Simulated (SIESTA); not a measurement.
## A self-consistent single point of a (100) slab of CdS (cut from a parent of space group no. 216; 8 atoms in the cell) with SIESTA

Method of the run: SIESTA with GGA revPBE, numerical atomic orbitals DZP, PseudoDojo PBE standard norm-conserving potentials (rewritten from UPF to PSML).

Input as run:

```
# files in the folder: Cd.psml S.psml (PseudoDojo PBE standard)
SystemName  CdS
SystemLabel CdS

NumberOfAtoms                8
NumberOfSpecies              2
%block ChemicalSpeciesLabel
  1 48 Cd
  2 16 S
%endblock ChemicalSpeciesLabel
LatticeConstant              1.0 Ang
%block LatticeVectors
     4.263103000    0.000000000    0.000000000
    -4.263103000    4.263103000    0.000000000
     0.000000000    0.000000000   20.300400000
%endblock LatticeVectors
AtomicCoordinatesFormat      Fractional
%block AtomicCoordinatesAndAtomicSpecies
     0.000000000    0.000000000    0.463759000  1
     1.000000000    0.500000000    0.318787000  1
     0.000000000    0.000000000    0.753699000  1
     1.000000000    0.500000000    0.608727000  1
     0.500000000    0.000000000    0.246301000  2
     0.500000000    0.500000000    0.391273000  2
     0.500000000    0.000000000    0.536246000  2
     0.500000000    0.500000000    0.681213000  2
%endblock AtomicCoordinatesAndAtomicSpecies

XC.functional                GGA
XC.authors                   revPBE
PAO.BasisSize                DZP
PAO.EnergyShift              0.01 Ry
MeshCutoff                   300 Ry
%block kgrid.MonkhorstPack
    5   0   0  0.0
    0   5   0  0.0
    0   0   1  0.0
%endblock kgrid.MonkhorstPack
OccupationFunction           MP
OccupationMPOrder            1
ElectronicTemperature        2320.9 K

MaxSCFIterations             150
SCF.Mixer.Method             Broyden
SCF.Mixer.Weight             0.2
SCF.Mixer.History            8
SCF.DM.Tolerance             1.0E-05
Diag.ParallelOverK           true
WriteForces                  true
Charge.Mulliken              end
```

Output, abridged:

```
reinit: Reading from file input.fdf

reinit: System Name: CdS
reinit: System Label: CdS

coor:   Atomic-coordinates input format  =     Fractional

siesta: Atomic coordinates (Bohr) and species
siesta:      0.00000   0.00000  17.79081  1        1
siesta:      4.02805   4.02805  12.22937  1        2
siesta:      0.00000   0.00000  28.91355  1        3
siesta:      4.02805   4.02805  23.35210  1        4
siesta:      4.02805   0.00000   9.44865  2        5
siesta:      0.00000   4.02805  15.01009  2        6
siesta:      4.02805   0.00000  20.57157  2        7
siesta:      0.00000   4.02805  26.13283  2        8

siesta: System type = slab

initatomlists: Number of atoms, orbitals, and projectors:      8   128   144

siesta: ******************** Simulation parameters ****************************
redata: Spin configuration                          = none
redata: Time-Reversal Symmetry                      = T
redata: Number of Atomic Species                    =        2
redata: Mesh Cutoff                                 =   300.0000 Ry
redata: Net charge of the system                    =     0.0000 |e|
redata: Min. number of SCF Iter                     =        0
redata: Max. number of SCF Iter                     =      150
redata: SCF convergence failure will abort job
redata: SCF mix quantity                            = Hamiltonian
redata: Mix DM or H after convergence               =   F
redata: Recompute H after scf cycle                 =   F
redata: Mix DM in first SCF step                    =   T
redata: No kicks to SCF
redata: DM Mixing Weight for Kicks                  =     0.5000
redata: Require Harris convergence for SCF          =   F
redata: Harris energy tolerance for SCF             =     0.000100 eV
redata: Require DM convergence for SCF              =   T
redata: DM tolerance for SCF                        =     0.000010
redata: Require EDM convergence for SCF             =   F
   [... lines left out ...]
diag: Used triangular part                          = Lower
diag: Absolute tolerance                            =  0.100E-15
diag: Orthogonalization factor                      =  0.100E-05
diag: Memory factor                                 =  1.0000

superc: Internal auxiliary supercell:     5 x     3 x     1  =      15
superc: Number of atoms, orbitals, and projectors:    120   1920   2160

                        Single-point calculation

superc: Internal auxiliary supercell:     5 x     3 x     1  =      15
superc: Number of atoms, orbitals, and projectors:    120   1920   2160

outcell: Unit cell vectors (Ang):
        4.263103    0.000000    0.000000
       -4.263103    4.263103    0.000000
        0.000000    0.000000   20.300400

outcell: Cell vector modules (Ang)   :    4.263103    6.028938   20.300400
outcell: Cell angles (23,13,12) (deg):     90.0000     90.0000    135.0000
outcell: Cell volume (Ang**3)        :    368.9404
new_DM -- step:     1
Initializing Density Matrix...

Attempting to read DM from file... Failed...
DM filled with atomic data:

InitMesh: MESH = 48 x 60 x 256 = 737280
InitMesh: Mesh cutoff (required, used) =   300.000   372.273 Ry

stepf: Methfessel-Paxton step function
       Using Hermite-Gauss polynomials of order  1
        iscf     Eharris(eV)        E_KS(eV)     FreeEng(eV)     dDmax    Ef(eV) dHmax(eV)
   scf:    1   -20189.433589   -20248.950285   -20248.943912  1.521076 -4.153065 31.473783
   scf:    2   -19038.456129   -19910.097795   -19910.080510  2.467407 -1.818514105.441887
   scf:    3   -20094.535534   -20261.224027   -20261.216579  2.226439 -3.893130 22.997171
   scf:    4   -20154.898453   -20250.773004   -20250.801410  1.952899 -3.424534 29.876641
   scf:    5   -20150.952760   -20205.908932   -20205.920181  0.511860 -2.585073 48.103122
   scf:    6   -20211.221875   -20271.263916   -20271.265994  1.977333 -3.790746 15.096653
   [... 22 lines left out ...]
   scf:   29   -20279.141928   -20279.141921   -20279.163920  0.000206 -3.998422  0.001423
   scf:   30   -20279.141915   -20279.141918   -20279.163920  0.000080 -3.998411  0.000612
   scf:   31   -20279.141920   -20279.141919   -20279.163920  0.000026 -3.998421  0.000150
   scf:   32   -20279.141918   -20279.141918   -20279.163920  0.000012 -3.998423  0.000141
   scf:   33   -20279.141919   -20279.141919   -20279.163920  0.000004 -3.998427  0.000021
SCF Convergence by DM+H criterion
max |DM_out - DM_in|         :     0.0000040129
max |H_out - H_in|      (eV) :     0.0000207504
SCF cycle converged after 33 iterations

Using DM_out to compute the final energy and forces

siesta: E_KS(eV) =           -20279.1419

siesta: E_KS - E_eggbox =    -20279.1419

siesta: Atomic forces (eV/Ang):
     1    0.000000    0.000000   -0.455727
     2   -0.000000    0.000000   -0.695631
     3   -0.000000   -0.000000   -0.378566
     4   -0.000000   -0.000000   -0.496348
     5    0.000000   -0.000000    0.705579
     6    0.000000   -0.000000    0.508546
     7    0.000000   -0.000000    0.413174
     8    0.000000    0.000000    0.394960
   Tot   -0.000000   -0.000000   -0.004014
   Max    0.705579
   Res    0.300308    sqrt( Sum f_i^2 / 3N )
   Max    0.705579    constrained

Stress tensor Voigt[x,y,z,yz,xz,xy] (kbar):       16.79       25.78       14.42        0.00        0.00        0.04
(Free)E + p*V (eV/cell)   -20283.5383
Target enthalpy (eV/cell)   -20279.1639

siesta: Program's energy decomposition (eV):
siesta: Ebs     =     -3198.390156
siesta: Eions   =     29571.405385
siesta: Ena     =      4366.859488
siesta: Ekin    =      7146.603478
siesta: Enl     =       618.223249
siesta: Eso     =         0.000000
siesta: Edftu   =         0.000000
siesta: DEna    =       140.637386
siesta: DUscf   =         4.311224
siesta: DUext   =         0.000000
siesta: Ex      =     -2813.399895
siesta: Ec      =      -170.971463
siesta: Exc     =     -2984.371358
siesta: Eharris =    -20279.141919
siesta: Etot    =    -20279.141919
siesta: FreeEng =    -20279.163920

siesta: Atomic forces (eV/Ang):
siesta:      1    0.000000    0.000000   -0.455727
siesta:      2   -0.000000    0.000000   -0.695631
siesta:      3   -0.000000   -0.000000   -0.378566
siesta:      4   -0.000000   -0.000000   -0.496348
siesta:      5    0.000000   -0.000000    0.705579
siesta:      6    0.000000   -0.000000    0.508546
siesta:      7    0.000000   -0.000000    0.413174
siesta:      8    0.000000    0.000000    0.394960
siesta: ----------------------------------------
   [... lines left out ...]
siesta: Cell volume =        368.940428 Ang**3
siesta:         -18.99632092        -14.43610125  kBar
   [... lines left out ...]
   4 19.698   2.000   0.947  -0.084   2.002   2.002   2.002   0.353   0.318
              0.302   1.954   1.904   1.956   1.906   1.904   0.024   0.061

              0.023   0.061   0.062

Species: S
Atom  Qatom  Qorb
               3s      3s      3py     3pz     3px     3py     3pz     3px
               3Pdxy   3Pdyz   3Pdz2   3Pdxz   3Pdx2-y2
   5  6.207   1.801   0.047   1.393   1.701   1.391   0.053  -0.088  -0.147
              0.007   0.022   0.009   0.005   0.012
   6  6.305   1.687   0.070   1.421   1.470   1.490   0.040   0.019   0.000
              0.017   0.026   0.015   0.025   0.025
   7  6.320   1.683   0.070   1.433   1.474   1.511   0.029   0.016  -0.002
              0.016   0.025   0.015   0.025   0.025
   8  6.312   1.710   0.060   1.445   1.452   1.513   0.015   0.009  -0.005
              0.016   0.030   0.016   0.024   0.026

mulliken: Qtot =      104.000

Mulliken Atomic Populations:
Atom #   charge [q] valence [e]  Species
     1     0.317367   19.682633  Cd
     2     0.291360   19.708640  Cd
     3     0.232220   19.767780  Cd
     4     0.302111   19.697889  Cd
     5    -0.206736    6.206736  S
     6    -0.304871    6.304871  S
     7    -0.319531    6.319531  S
     8    -0.311920    6.311920  S
 Total    -0.000000

siesta: Electric dipole (a.u.)  =    0.000000   -0.000000    1.626022
siesta: Electric dipole (Debye) =    0.000000   -0.000000    4.132937
```

The run converged in 33 iterations.

The starting cell comes from a database of computed structures (which also holds hypothetical and non-ambient phases and stackings), without a prior relaxation at this level. The slab is cut from that crystal, and its faces are unrelaxed. Its lattice was rescaled in the plane by a random factor within 2.5 % of one. Spin polarisation is off, though cut faces can carry moments; the slab shows no gap. Values carry the incompleteness of an atom-centred basis.

Cost on one core of a shared machine: roughly 40 s.
